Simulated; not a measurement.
# Short convergence ladders for RuAl (P4mm, 2 atoms in the cell)

```xyz
2
Lattice="2.9750 0.0000 0.0000 0.0000 2.9750 0.0000 0.0000 0.0000 2.9750" Properties=species:S:1:pos:R:3 pbc="T T T"
Al     1.4875     1.4875     1.5375
Ru     0.0000     0.0000     0.0000
```

Base method: PBE (plane waves, PAW).

Base settings: basis.ecutwfc = 420 eV; kpoints.mp_grid.grid = 11 11 11; hamiltonian.xc = pbe; hamiltonian.pseudopotentials = {kind: paw} (the program's default PAW files); scf.occupations.method = fermi_dirac; scf.occupations.width = 0.1 eV.

**The width of Gaussian smearing**

In this ladder: kpoints.mp_grid.grid = 18 18 18; scf.occupations.method = gaussian.

Narrow widths need finer meshes than wide ones, so the last steps can hold mesh noise.

Only quantities that move along the ladder and can be compared are tabulated; pressure and forces are left out, as mesh noise rules them at narrow widths.

| scf.occupations.width | free energy less the last step's (meV/atom) | energy extrapolated to zero width less the last step's (meV/atom) |
|---|---|---|
| 1 eV | -167.57 | -15.07 |
| 0.5 eV | -45.31 | -1.48 |
| 0.3 eV | -16.27 | 0.10 |
| 0.2 eV | -6.87 | 0.28 |
| 0.1 eV | -1.28 | 0.09 |
| 0.05 eV | 0.00 | 0.00 |

Widest scf.occupations.width that holds the free energy within 5 meV/atom of the last step, with all finer ones: 0.1 eV; the step before is off by 6.9 meV/atom.

Widest scf.occupations.width that holds the energy extrapolated to zero width within 0.5 meV/atom of the last step, with all finer ones: 0.3 eV; the step before is off by 1.5 meV/atom.

The extrapolation to zero width removes most of the smearing's effect on the energy.

**The width of cold smearing**

In this ladder: kpoints.mp_grid.grid = 18 18 18; scf.occupations.method = cold.

Narrow widths need finer meshes than wide ones, so the last steps can hold mesh noise.

Only quantities that move along the ladder and can be compared are tabulated; pressure and forces are left out, as mesh noise rules them at narrow widths.

```tsv
scf.occupations.width	free energy less the last step's (meV/atom)
0.5 eV	13.45
0.3 eV	2.98
0.2 eV	1.12
0.1 eV	0.30
0.05 eV	0.00
```

Widest scf.occupations.width that holds the free energy within 5 meV/atom of the last step, with all finer ones: 0.3 eV; the step before is off by 13 meV/atom.

On the base run: the starting cell has typed, rounded lattice constants, without a prior relaxation at this level. Its lattice was rescaled by up to half a per cent. One atom was moved a little off its site on purpose. Spin polarisation is off. In the base run, with a pressure of about 7 GPa the cell is away from its equilibrium volume at this level. The program's pressure includes its estimate of the finite-basis (Pulay) stress.

Left out of this page: 4 runs of the series outside the window shown, repeating another row's setting, or not comparable; 1 run of the series unsound by tests on forces, stress, charge or solver warnings.

Keys are those of the program.
